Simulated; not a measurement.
Some atoms of an NVE trajectory of InSb (zinc blende), cell In32Sb32, with the crystal as the starting point, held near 4 GPa, above the pressure where another phase becomes the stable one in the real material [in the run: it stayed crystalline; mean temperature 296 K (target 300 K); density 5.78 g/cm³]; time step 4.0 fs, velocity Verlet. These are PBE (plane waves, PAW) values and carry that method's errors. On the run's last frame a denser k-mesh moved the forces by 0.055 eV/Å rms, the static pressure by -0.85 GPa and the free energy by -77 meV/atom, which is about how far such values are converged.

```json
[
 {"atom": "In10", "mass (u)": "114.818", "x y z (Å)": "-0.03168 3.07415 9.41514", "v (Å/fs)": "0.001482 -0.001132 0.001233", "F (eV/Å)": "0.3394 0.2874 0.4603"},
 {"atom": "In19", "mass (u)": "114.818", "x y z (Å)": "3.31255 6.59733 3.07338", "v (Å/fs)": "0.001496 0.000879 -0.000398", "F (eV/Å)": "0.3038 -0.2275 0.1489"},
 {"atom": "Sb24", "mass (u)": "121.760", "x y z (Å)": "4.72353 11.32732 4.76075", "v (Å/fs)": "0.001067 0.000801 -0.000114", "F (eV/Å)": "0.2353 -0.2238 0.2873"},
 {"atom": "In35", "mass (u)": "114.818", "x y z (Å)": "9.75952 0.19167 2.90181", "v (Å/fs)": "0.000452 -0.000724 0.003774", "F (eV/Å)": "0.2849 0.3134 0.7304"},
 {"atom": "In44", "mass (u)": "114.818", "x y z (Å)": "9.80350 3.22582 6.54963", "v (Å/fs)": "0.000828 0.000394 -0.000265", "F (eV/Å)": "-0.7519 -0.4136 -0.1392"},
 {"atom": "Sb56", "mass (u)": "121.760", "x y z (Å)": "11.25694 11.39124 4.60096", "v (Å/fs)": "-0.000641 -0.000823 0.001352", "F (eV/Å)": "-0.2306 0.3484 0.6920"},
 {"atom": "In59", "mass (u)": "114.818", "x y z (Å)": "9.77077 6.66178 9.42467", "v (Å/fs)": "0.002247 0.002036 -0.003006", "F (eV/Å)": "0.0398 -0.2146 0.6408"},
 {"atom": "Sb63", "mass (u)": "121.760", "x y z (Å)": "11.50045 8.17317 7.89496", "v (Å/fs)": "-0.002466 -0.000045 -0.000662", "F (eV/Å)": "0.0912 0.3723 0.1570"}
]
```

Task: Give their positions one step later.

Result: x' = x + vΔt + FΔt²/(2m), with 1 eV/(Å·u) = 0.0096485 Å/fs².
```
atom               x' y' z' (Å)
----  -------------------------
In10   -0.02552 3.06982 9.42038
In19    3.31874 6.60069 3.07189
Sb24   4.72795 11.33038 4.76048
In35    9.76152 0.18898 2.91739
In44    9.80630 3.22712 6.54848
Sb56  11.25423 11.38816 4.60681
In59    9.77978 6.66978 9.41307
Sb63   11.49064 8.17323 7.89241
```
